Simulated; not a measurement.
AlIr, thickness series

The parent structure is AlIr in the CsCl type structure (space group Pm-3m, No. 221; a = 2.989 Å; a cell from a computed database, its experimental status unchecked). Axes: x, y, z lie along the cube axes.

Free-standing slabs (2 atom(s) a layer) normal to [110] with 15 Å of vacuum; in-plane cell held at bulk.

All numbers come from an electronic-structure code, PBEsol, PAW, cutoff 420 eV, no spin-orbit coupling.

Notes on the quantities. excess energy per area of both faces: slab less bulk energy over the cell's area: twice a surface energy; uncertain by up to 0.2 J/m²; layer's space group: with vacuum.

| case | excess energy per area of both faces | layer's space group | thickness between the outermost nuclei | shortest interatomic distance |
|---|---|---|---|---|
| base | – | – | – | 2.589 Å |
| 1 layer | – | Pmmm (No. 47) | – | 2.589 Å |
| 2 layers | 4.86 J/m² | Pmma (No. 51) | 2.21 Å | 2.580 Å |
| 3 layers | ___ | Pmmm (No. 47) | 4.40 Å | 2.511 Å |
| 4 layers | ___ | Pmma (No. 51) | 6.56 Å | 2.497 Å |
| 5 layers | 4.2 J/m² | Pmmm (No. 47) | 8.70 Å | 2.489 Å |
| 6 layers | 4.1 J/m² | Pmma (No. 51) | 10.83 Å | 2.483 Å |
| 7 layers | 4.1 J/m² | Pmmm (No. 47) | 12.96 Å | 2.480 Å |

Q: Complete the table.

A: 
- 3 layers, excess energy per area of both faces: 4.5 J/m²
- 4 layers, excess energy per area of both faces: 4.3 J/m²

The excess energy carries the mismatch between the slab's and the bulk's meshes. Whether these cells are dynamically stable was not tested. All final runs are without spin polarisation.
